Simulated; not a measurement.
AlCu: pressure series

Take AlCu (space group C2/m, No. 12; a = 11.9521 Å, b = 4.0610 Å, c = 6.8314 Å, α = 90.00°, β = 124.84°, γ = 90.00°) as the base.

Cell and atoms are relaxed at each pressure.

Calculations: PBEsol, no spin-orbit coupling.

Notes on the quantities. enthalpy: H = E + PV relative to the base's energy.

```tsv
variant	shortest interatomic distance	enthalpy	density
base	2.376 Å	–	5.52 g/cm³
pressure −2 GPa	2.389 Å	-0.17 eV/atom	5.43 g/cm³
pressure −1 GPa	___	-0.09 eV/atom	5.48 g/cm³
pressure 0.3 GPa	2.375 Å	+0.03 eV/atom	5.54 g/cm³
pressure 0.7 GPa	___	+0.06 eV/atom	___
pressure 1.5 GPa	2.367 Å	+0.13 eV/atom	___
pressure 3 GPa	2.359 Å	+0.25 eV/atom	5.65 g/cm³
pressure 5 GPa	2.348 Å	+0.42 eV/atom	5.73 g/cm³
pressure 7.5 GPa	2.335 Å	+0.62 eV/atom	5.83 g/cm³
pressure 10 GPa	2.324 Å	+0.82 eV/atom	5.92 g/cm³
```

Problem. What belongs in the blanks?

Solution. 
- pressure −1 GPa, shortest interatomic distance: 2.383 Å
- pressure 0.7 GPa, shortest interatomic distance: 2.372 Å
- pressure 0.7 GPa, density: 5.55 g/cm³
- pressure 1.5 GPa, density: 5.59 g/cm³

Load acts through the strain it causes; cell and atoms are relaxed under it. Whether these cells are dynamically stable was not tested. No other phases were tried under pressure. The final runs are not spin-polarised.
